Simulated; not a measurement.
Band offset of BeTe/ZnS (111) on Si by the potential line-up, from a (111) superlattice of 4 double layers of BeTe and 5 of ZnS (both in the zinc blende type), in-plane lattice that of Si; the cell holds Be4Te4Zn5S5. Offsets are the edge of ZnS less that of BeTe.

Methods: PBE (plane waves to 420 eV, PAW); HSE06 (plane waves to 420 eV, PAW). Geometries and values that name no level are of the first. No spin–orbit coupling; with elements this heavy it can move edges by tenths of an eV. Its k-point mesh 9×9×1, Fermi–Dirac width 0.01 eV. HSE06 ran on meshes of its own (6×6×2); its edges and gaps are taken over the mesh and over extra points off it, mostly where PBE has its edges.

```csv
quantity (eV),BeTe,ZnS
valence edge over the bulk's mean potential (HSE06),1.049,1.424
conduction edge over the same (HSE06),3.377,4.591
```

In the superlattice the mean electrostatic potential energy in ZnS lies -1.965 eV against that in BeTe (PBE). The cell's two interfaces differ (Te–Zn bonds at one, S–Be bonds at the other), and strained polar (111) layers can carry electric fields, so this line-up is a mean over both interfaces; the offset at either one alone can differ.

Q: Work out the offsets and the type of alignment.

A: Valence: 1.424 − (1.049) + (-1.965) = -1.59 eV. Conduction: 4.591 − (3.377) + (-1.965) = -0.75 eV. The junction is type II (staggered).
